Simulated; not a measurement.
A structure of (SrO)12/(BaO)6 rock salt (110) superlattice on BaO off equilibrium:

```
CELL_PARAMETERS angstrom
      3.94120     0.00000     0.00000
      0.00000     5.57372     0.00000
      0.00000     0.00000    32.53284
ATOMIC_POSITIONS crystal
  Sr 0.00000 0.00000 0.00000
  O  0.00000 0.50000 0.00000
  Sr 0.50000 0.50000 0.05305
  O  0.50000 0.00000 0.05305
  Sr 0.00000 0.00000 0.10609
  O  0.00000 0.50000 0.10609
  Sr 0.50000 0.50000 0.15914
  O  0.50000 0.00000 0.15914
  Sr 0.00000 0.00000 0.21219
  O  0.00000 0.50000 0.21219
  Sr 0.50000 0.50000 0.26523
  O  0.50000 0.00000 0.26523
  Sr 0.00000 0.00000 0.31828
  O  0.00000 0.50000 0.31828
  Sr 0.50000 0.50000 0.37133
  O  0.50000 0.00000 0.37133
  Sr 0.00000 0.00000 0.42438
  O  0.00000 0.50000 0.42438
  Sr 0.50000 0.50000 0.47742
  O  0.50000 0.00000 0.47742
  Sr 0.00000 0.00000 0.53047
  O  0.00000 0.50000 0.53047
  Sr 0.50000 0.50000 0.58352
  O  0.50000 0.00000 0.58352
  Ba 0.00000 0.00000 0.64033
  O  0.00000 0.50000 0.64033
  Ba 0.50000 0.50000 0.70090
  O  0.50000 0.00000 0.70090
  Ba 0.00000 0.00000 0.76147
  O  0.00000 0.50000 0.76147
  Ba 0.50000 0.50000 0.82204
  O  0.50000 0.00000 0.82204
  Ba 0.00000 0.00000 0.88262
  O  0.00000 0.50000 0.88262
  Ba 0.50000 0.50000 0.94319
  O  0.50000 0.00000 0.94319
```

Calculation: PBE (plane waves to 420 eV, PAW). Spin–orbit coupling is left out. Its k-point mesh 6×4×1, Fermi–Dirac width 0.01 eV.

### Question
What forces act on the atoms (eV/Å, in the order given), and what is the pressure?

### Answer
```json
[
 {"atom": "Sr1", "Fx": "0.000", "Fy": "0.000", "Fz": "-0.428"},
 {"atom": "O2", "Fx": "0.000", "Fy": "0.000", "Fz": "0.251"},
 {"atom": "Sr3", "Fx": "0.000", "Fy": "0.000", "Fz": "-0.084"},
 {"atom": "O4", "Fx": "0.000", "Fy": "0.000", "Fz": "-0.092"},
 {"atom": "Sr5", "Fx": "0.000", "Fy": "0.000", "Fz": "0.011"},
 {"atom": "O6", "Fx": "0.000", "Fy": "0.000", "Fz": "0.018"},
 {"atom": "Sr7", "Fx": "0.000", "Fy": "0.000", "Fz": "-0.003"},
 {"atom": "O8", "Fx": "0.000", "Fy": "0.000", "Fz": "-0.008"},
 {"atom": "Sr9", "Fx": "0.000", "Fy": "0.000", "Fz": "0.001"},
 {"atom": "O10", "Fx": "0.000", "Fy": "0.000", "Fz": "0.002"},
 {"atom": "Sr11", "Fx": "0.000", "Fy": "0.000", "Fz": "-0.001"},
 {"atom": "O12", "Fx": "0.000", "Fy": "0.000", "Fz": "-0.001"},
 {"atom": "Sr13", "Fx": "0.000", "Fy": "0.000", "Fz": "0.001"},
 {"atom": "O14", "Fx": "0.000", "Fy": "0.000", "Fz": "0.001"},
 {"atom": "Sr15", "Fx": "0.000", "Fy": "0.000", "Fz": "-0.001"},
 {"atom": "O16", "Fx": "0.000", "Fy": "0.000", "Fz": "-0.002"},
 {"atom": "Sr17", "Fx": "0.000", "Fy": "0.000", "Fz": "0.003"},
 {"atom": "O18", "Fx": "0.000", "Fy": "0.000", "Fz": "0.008"},
 {"atom": "Sr19", "Fx": "0.000", "Fy": "0.000", "Fz": "-0.011"},
 {"atom": "O20", "Fx": "0.000", "Fy": "0.000", "Fz": "-0.018"},
 {"atom": "Sr21", "Fx": "0.000", "Fy": "0.000", "Fz": "0.084"},
 {"atom": "O22", "Fx": "0.000", "Fy": "0.000", "Fz": "0.092"},
 {"atom": "Sr23", "Fx": "0.000", "Fy": "0.000", "Fz": "0.428"},
 {"atom": "O24", "Fx": "0.000", "Fy": "0.000", "Fz": "-0.251"},
 {"atom": "Ba25", "Fx": "0.000", "Fy": "0.000", "Fz": "0.393"},
 {"atom": "O26", "Fx": "0.000", "Fy": "0.000", "Fz": "-0.249"},
 {"atom": "Ba27", "Fx": "0.000", "Fy": "0.000", "Fz": "0.033"},
 {"atom": "O28", "Fx": "0.000", "Fy": "0.000", "Fz": "0.082"},
 {"atom": "Ba29", "Fx": "0.000", "Fy": "0.000", "Fz": "-0.015"},
 {"atom": "O30", "Fx": "0.000", "Fy": "0.000", "Fz": "-0.026"},
 {"atom": "Ba31", "Fx": "0.000", "Fy": "0.000", "Fz": "0.015"},
 {"atom": "O32", "Fx": "0.000", "Fy": "0.000", "Fz": "0.026"},
 {"atom": "Ba33", "Fx": "0.000", "Fy": "0.000", "Fz": "-0.033"},
 {"atom": "O34", "Fx": "0.000", "Fy": "0.000", "Fz": "-0.082"},
 {"atom": "Ba35", "Fx": "0.000", "Fy": "0.000", "Fz": "-0.393"},
 {"atom": "O36", "Fx": "0.000", "Fy": "0.000", "Fz": "0.249"}
]
```

Pressure: -3.35 GPa.
